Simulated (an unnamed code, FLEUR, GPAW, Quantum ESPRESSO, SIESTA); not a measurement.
**One structure in several programs: WS₂ monolayer with vacuum (P-6m2, 3 atoms in the cell)**

Self-consistent single point.

```xyz
3
Lattice="3.1539 0.0000 0.0000 -1.5770 2.7314 0.0000 0.0000 0.0000 16.7929" Properties=species:S:1:pos:R:3 pbc="T T T"
W      0.0000     0.0000     0.0000
S      0.0000     1.8209    15.2480
S      0.0000     1.8209     1.5450
```

Shared settings, as the unnamed code writes them: kpoints.mp_grid.grid = 2 2 1; scf.occupations.method = fixed. Potentials and cutoffs stand in the table.

```json
[
 {"code": "Quantum ESPRESSO", "model": "LDA (PW92), PseudoDojo standard norm-conserving (LDA) pseudopotentials", "pressure (GPa)": "0.30", "largest force (eV/Å)": "0.560", "cutoff": "70 Ry"},
 {"code": "SIESTA", "model": "LDA PW92, numerical atomic orbitals TZP, PseudoDojo LDA standard norm-conserving potentials (rewritten from UPF to PSML)", "pressure (GPa)": "0.90", "largest force (eV/Å)": "0.920", "cutoff": "grid 350 Ry"},
 {"code": "GPAW", "model": "LDA (Perdew-Wang 92), GPAW PAW datasets LDA (gpaw-data 1.0.1)", "pressure (GPa)": "0.24", "largest force (eV/Å)": "0.544", "cutoff": "550 eV"},
 {"code": "FLEUR", "model": "LDA (Perdew-Zunger), all-electron FLAPW (FLEUR), scalar-relativistic valence", "pressure (GPa)": "–", "largest force (eV/Å)": "0.657", "cutoff": "Kmax 4 1/bohr"},
 {"code": "unnamed code", "model": "LDA (PW92), PAW files made with PBE", "pressure (GPa)": "0.42", "largest force (eV/Å)": "0.601", "cutoff": "default"}
]
```

A dash marks a value that a program does not give, or that is left out as unsure.

On the unnamed code's run: spin-orbit coupling is off. Spin polarisation is off.

The spread over the programs that give each value: pressure within 0.66 GPa; largest force within 0.376 eV/Å.

SIESTA uses small atom-centred bases, whose incompleteness enters pressures, forces and empty levels differently from a plane-wave cutoff. FLEUR treats all electrons, but the usual bases taken here (sphere radii, linearisation, local orbitals, empty states) were not tested for convergence, so the values are no reference for the others. The unnamed code's pressure is given at a fixed set of plane waves, as the other plane-wave codes print theirs. In the force vectors, SIESTA (by 0.360) and FLEUR (by 0.097) lie more than 0.08 eV/Å from the median of the plane-wave programs.

This mesh misses zone-boundary points where a band edge of such crystals can lie, so no gaps are given.

On the base mesh (6 6 1) the same programs gave: the unnamed code pressure -0.46 GPa; Quantum ESPRESSO pressure -0.58 GPa; GPAW pressure -0.65 GPa; SIESTA pressure -0.43 GPa.

The largest forces there were 0.115 eV/Å (unnamed code), 0.078 (Quantum ESPRESSO), 0.057 (GPAW) and 0.254 (SIESTA). The pressures thus change sign and most of the force in the table comes from the coarse 2 2 1 mesh: the table compares the programs at equal settings and does not describe the material. The pressures are also averaged over the whole cell, vacuum included, so they are no pressure of the layer itself.

The starting cell comes from a database of computed structures (which also holds hypothetical and non-ambient phases and stackings), without a prior relaxation at this level. Its lattice was rescaled by a random factor within 2.5 % of one.

Left out of this page: CP2K (on another mesh).

Keys are those of the unnamed code.
